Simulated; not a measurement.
A 64-atom cell of O on the Cl site in rock-salt AgCl, charge −1, off equilibrium (a step of a relaxation). The numbers are results of PBE, PAW (plane waves to 420 eV), not measurements. 2×2×2 shifted k-points, no spin polarisation. The relaxation began from host sites, with small random moves.

```
64
Lattice="11.220 0.000 0.000 0.000 11.220 0.000 0.000 0.000 11.220" Properties=species:S:1:pos:R:3 pbc="T T T"
Ag    -0.045     0.044     0.805
Ag    -0.028     2.635     2.841
Ag     2.016     0.040     2.843
Ag     2.803     2.774     0.005
O     -0.361     0.343     3.169
Cl     0.016     2.644    -0.173
Cl     2.763    -0.030     0.063
Cl     2.972     2.667     2.783
Ag    -0.032     0.034     5.448
Ag     0.002     2.737     8.423
Ag     2.789    -0.012     8.421
Ag     2.802     2.779     5.589
Cl     0.112    -0.114     7.999
Cl     0.023     2.974     5.772
Cl     2.977    -0.016     5.458
Cl     2.832     2.786     8.415
Ag     0.010     5.615     0.017
Ag    -0.036     9.211     2.858
Ag     2.790     5.609     2.800
Ag     2.800     8.413     0.005
Cl     0.111     5.199     2.688
Cl     0.010     8.483     0.070
Cl     2.818     5.600    -0.007
Cl     2.764     8.458     2.794
Ag     0.003     5.612     5.542
Ag     0.009     8.427     8.428
Ag     2.799     5.595     8.404
Ag     2.799     8.419     5.585
Cl     0.027     5.695     8.514
Cl     0.015     8.226     5.462
Cl     2.839     5.596     5.602
Cl     2.816     8.409     8.399
Ag     5.605    -0.014     0.014
Ag     5.604     2.737     2.804
Ag     8.575     0.025     2.837
Ag     8.439     2.778     0.009
Cl     6.023    -0.104     2.697
Cl     5.619     2.799    -0.026
Cl     8.540    -0.011    -0.172
Cl     8.263     2.962     2.802
Ag     5.599    -0.008     5.546
Ag     5.620     2.781     8.408
Ag     8.476    -0.007     8.422
Ag     8.431     2.782     5.593
Cl     5.513    -0.021     8.499
Cl     5.605     2.820     5.627
Cl     8.245    -0.009     5.774
Cl     8.400     2.824     8.403
Ag     5.622     5.595     0.011
Ag     5.607     8.425     2.798
Ag     8.478     5.612     2.805
Ag     8.445     8.418     0.011
Cl     5.518     5.678     2.789
Cl     5.629     8.393    -0.014
Cl     8.425     5.590    -0.036
Cl     8.536     8.235     2.799
Ag     5.619     5.599     5.590
Ag     5.622     8.420     8.405
Ag     8.436     5.598     8.408
Ag     8.440     8.419     5.587
Cl     5.595     5.613     8.424
Cl     5.619     8.383     5.607
Cl     8.393     5.592     5.639
Cl     8.427     8.380     8.402
```

**Question.** Which atoms (counted from 1) feel the largest forces, and how much energy is released by the end of this relaxation?

**Answer.** 
| atom | Fx | Fy | Fz | size (eV/Å) |
|---|---|---|---|---|
| O5 | -0.14 | 0.15 | 0.14 | 0.25 |
| Ag35 | 0.24 | 0.03 | 0.04 | 0.24 |
| Ag2 | -0.03 | -0.22 | 0.03 | 0.23 |
| Ag9 | -0.04 | 0.03 | -0.22 | 0.22 |
Relaxation lowers the energy by 0.12 eV.
